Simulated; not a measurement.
GaS on MoTe2 (MoTe2 trigonal-prismatic (1H); the planes next to the gap being Te below and S above; facing atoms over hollows or bridges; layers strained to one cell), space group P3m1.

```yaml
crystal:
  lattice:
    - [3.50361, 0.00000, 0.00000]
    - [-1.75181, 3.03422, 0.00000]
    - [0.00000, 0.00000, 29.36000]
  atoms:
    - { symbol: Te, position: [0.66667, 0.33333, 0.27797] }
    - { symbol: Mo, position: [0.33333, 0.66667, 0.34021] }
    - { symbol: Te, position: [0.66667, 0.33333, 0.40247] }
    - { symbol: S, position: [0.33333, 0.66667, 0.55451] }
    - { symbol: Ga, position: [0.66667, 0.33333, 0.59342] }
    - { symbol: Ga, position: [0.66667, 0.33333, 0.67742] }
    - { symbol: S, position: [0.33333, 0.66667, 0.71633] }
```

Computed with PBE (plane waves to 420 eV, PAW). Spin–orbit coupling is left out; the runs are not spin-polarised; with elements this heavy it can move edges by tenths of an eV. Its k-point mesh 9×9×1, Fermi–Dirac width 0.01 eV. A dipole correction is on. The atoms were relaxed in this fixed cell without a dispersion term, so the layers sit further apart than in a real van der Waals stack.

Task: List the levels next to the gap at Γ of this cell's own (folded) zone, from the top of the valence band (the table ends after a fixed count of bands, which can cut a degenerate set).

Result: 
| band | E − E_v (eV) |
|---|---|
| v4 | -1.563 |
| v3 | -0.798 |
| v2 | -0.798 |
| v1 | -0.596 |
| c1 | 1.587 |
| c2 | 2.732 |
| c3 | 3.182 |
| c4 | 3.182 |
